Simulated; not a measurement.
## Pt-slab (√7×√7) on hBN (3×3), twisted by 160.9° (the planes next to the gap being B/N below and Pt above; layers strained to one cell); the local minimum reached from a spacing of 2.1 Å, and another start can end elsewhere

Level of theory: PBE+D3(BJ) (plane waves to 420 eV, PAW). Spin–orbit coupling is left out. Its k-point mesh 5×5×1, Fermi–Dirac width 0.05 eV. A dipole correction is on.

- gap between facing atomic planes (height of the lowest Pt atom less that of the highest B or N atom) = 3.17 Å
- step of the vacuum level across the stack (top less bottom) = +0.85 eV
- in-plane strain of Pt-slab against the same thin slab relaxed alone = +5.1 %
- interaction energy of the frozen layers = -34.8 meV/Å²
- interaction energy without the D3 term at this geometry = +4.7 meV/Å²
- work functions of the lower and upper faces = 4.79 and 5.64 eV
- electron and hole barriers of hBN, by shifting the isolated sheet's edges rigidly with the potential inside it = 3.55 and 1.12 eV
- work function of the free Pt-slab face = 5.63 eV
- electron barrier by the Schottky–Mott rule, from the layers frozen as in the stack = 4.54 eV

```xyz
46
Lattice="7.5265 0.0000 0.0000 -3.7632 6.5181 0.0000 0.0000 0.0000 27.9070" Properties=species:S:1:pos:R:3 pbc="T T T"
B     -0.0002     1.4490     8.8874
B     -1.2527     3.6217     8.8821
B     -2.5082     5.7938     8.8874
B      2.5074     1.4484     8.9047
B      1.2531     3.6224     8.8821
B     -0.0004     5.7921     8.8821
B      5.0184     1.4473     8.9047
B      3.7638     3.6224     8.9047
B      2.5084     5.7934     8.8874
N      1.2543     0.7247     8.8762
N      0.0004     2.8973     8.8610
N     -1.2543     5.0691     8.8610
N      3.7623     0.7238     8.8977
N      2.5089     2.8980     8.8977
N      1.2539     5.0698     8.8610
N      6.2717     0.7239     8.8762
N      5.0185     2.8964     8.8977
N      3.7637     5.0695     8.8762
Pt     0.5319     1.5510    12.0835
Pt     0.0000     4.3454    12.0881
Pt     3.2272     0.6199    12.0773
Pt     2.6865     3.4133    12.0773
Pt     2.1541     6.2033    12.0835
Pt     5.3760     2.4849    12.0773
Pt    -2.6860     5.2819    12.0835
Pt     0.0000     0.0000    14.3159
Pt    -0.5403     2.7922    14.3126
Pt    -1.0750     5.5899    14.3126
Pt     2.1514     1.8607    14.3116
Pt     1.6152     4.6541    14.3126
Pt     4.8393     0.9328    14.3116
Pt     4.2990     3.7246    14.3116
Pt     6.4512     1.2415    16.4872
Pt    -1.6128     4.0350    16.4845
Pt     1.6128     0.3104    16.4872
Pt     1.0752     3.1039    16.4845
Pt     0.5376     5.8973    16.4845
Pt     3.7632     2.1727    16.4871
Pt     3.2256     4.9662    16.4872
Pt     0.5376     1.5519    18.7155
Pt     0.0000     4.3454    18.7147
Pt     3.2256     0.6208    18.7159
Pt     2.6880     3.4142    18.7159
Pt     2.1504     6.2077    18.7155
Pt     5.3760     2.4831    18.7159
Pt    -2.6880     5.2766    18.7155
```
